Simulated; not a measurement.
## Effect of isotropic strain +2.25 % on SiO2

The reference is SiO₂ (space group P3_221, No. 154; a = 5.022 Å, c = 5.510 Å).

Now apply this change: an isotropic linear strain of +2.25 %, atoms relaxed at fixed cell.

All numbers come from Kohn–Sham DFT with the PBE functional, run with PAW and 420 eV plane waves, spin-orbit coupling left out. Settings: 8×8×6 k-points, 0.05 eV Fermi–Dirac smearing.

```csv
quantity,base,changed,shift
volume per atom,13.37 Å³,14.30 Å³,+0.923 Å³
space group,P3_221 (No. 154),P3_221 (No. 154),–
shortest interatomic distance,3.072 bohr,3.082 bohr,+0.010 bohr
energy relative to the base (free energy F),0 meV/atom,+5.8 meV/atom,+5.8 meV/atom
"pressure (mean of the normal stresses, compression positive)",0.00 GPa,-2.68 GPa,-2.68 GPa
band gap,5.68 eV,5.43 eV,-0.25 eV
gap character,"indirect, K → Γ","indirect, Γ–A (75 % along) → Γ",–
smallest direct gap,6.01 eV,5.62 eV,-0.395 eV
width of the top valence band,0.57 eV,0.63 eV,+0.069 eV
electron mass,0.51 mₑ (at Γ),0.51 mₑ (at Γ),–
largest internal atomic displacement,–,0.330 Å,–
```

Cost of the whole job for the changed cell (relaxation, final SCF and bands): about 2.2 core-minutes (a rough figure).

Masses are band curvatures over ±0.01 Å⁻¹ around the edge. Whether these cells are dynamically stable was not tested. Under isotropic strain +2.25 % atoms moved by over 0.3 Å (layers or molecules slid or turned), so the response is not a plain elastic one.
